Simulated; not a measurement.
Start from Cs2O2 (space group Immm, No. 71; a = 4.3148 Å, b = 6.4602 Å, c = 7.5468 Å; a cell from a computed database, its experimental status unchecked; with O–O pairs, as in a peroxide).

One thing is altered: every O is replaced by C, then cell and atoms are relaxed.

Levels (PAW): r2SCAN (500 eV, spin-orbit coupling left out); HSE06 (420 eV, scalar-relativistic without spin-orbit coupling).

The geometry is relaxed with r2SCAN.

- r2SCAN lowest conduction level above the VBM at special points = W 3.15 eV; T 3.18 eV; X 3.25 eV; Γ 3.60 eV

Task: What does HSE06 give at this geometry for the lowest conduction level above the VBM at special points?

Result: The lowest conduction level above the VBM at special points goes from W 3.15 eV; T 3.18 eV; X 3.25 eV; Γ 3.60 eV to W 4.07 eV; T 4.08 eV; X 4.14 eV; Γ 4.42 eV.

Single points use the geometry relaxed with r2SCAN. HSE06 was sampled on its mesh, a few special points and the semilocal edge points, so its gap is an upper bound. The levels and masses belong to the bands next to the band gap. Stability against distortions was not tested. As relaxed here, CsC is a hypothetical phase, not in the database extracts checked.
